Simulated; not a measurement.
## GaP: thickness series

Base system: GaP in the zinc blende structure (space group F-43m, No. 216).

```
CELL_PARAMETERS angstrom
      0.00000     2.75322     2.75322
      2.75322     0.00000     2.75322
      2.75322     2.75322     0.00000
ATOMIC_POSITIONS crystal
  P  0.75000 0.75000 0.75000
  Ga 0.00000 0.00000 0.00000
```

Cartesian axes are those of the cell as printed.

Free-standing slabs (2 atom(s) a layer) normal to [110] with 15 Å of vacuum; in-plane cell held at bulk.

Calculations: PBE, PAW, 420 eV (no spin-orbit coupling), earlier PAW set.

For the base:

| Quantity | Value |
|---|---|
| Band gap | 1.58 eV |

**Question.** The aim is a band gap between 1.01 eV and 1.06 eV. Which of these changes reaches it?
(A) 2 layers
(B) 3 layers
(C) 7 layers
(D) 4 layers

**Answer.** C, 7 layers. It gives 1.04 eV; 3 layers gives 0.51 eV; 4 layers gives 1.30 eV; 2 layers gives 1.90 eV. Changes not listed may reach it too

No phonon test of stability was made.
